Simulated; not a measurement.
Band-edge transport in semiconductors and insulators: Si (P6_3/mmc) under several functionals (unnamed code with spin-orbit coupling). The PBE cell:

```xyz
4
Lattice="3.8516 0.0000 0.0000 -1.9258 3.3356 0.0000 0.0000 0.0000 6.3641" Properties=species:S:1:pos:R:3 pbc="T T T"
Si     0.0000     2.2237     0.4004
Si     1.9258     1.1119     5.9638
Si     1.9258     1.1119     3.5825
Si     0.0000     2.2237     2.7817
```

| Functional | cell relaxed with | volume (Å³/atom) | band gap | electron conductivity mass | hole conductivity mass | Seebeck coefficient, n-type 1e19 cm⁻³ |
|---|---|---|---|---|---|---|
| PBE | PBE | 20.44 | 0.44 eV | 0.29 mₑ | 0.46 mₑ | -310 μV/K |
| PBEsol | PBEsol | 20.03 | 0.28 eV | 0.28 mₑ | 0.45 mₑ | -305 μV/K |

For the band gap, PBE gives 0.44 eV and PBEsol 0.28 eV: PBE lies 56 % above.

The PBE and PBEsol rows stand on cells whose volumes differ by 2.0 %, so the difference holds the effect of the cell as well as that of the functional.

Masses are for dilute carriers at 300 K, harmonic means over directions unless an axis is named. Seebeck coefficients are for the stated density at 300 K, with one relaxation time for all states and whether or not that doping can be reached.

Si (P6_3/mmc) is not the form stable at room temperature and pressure; it is a metastable, high-pressure, high- or low-temperature or hypothetical form.
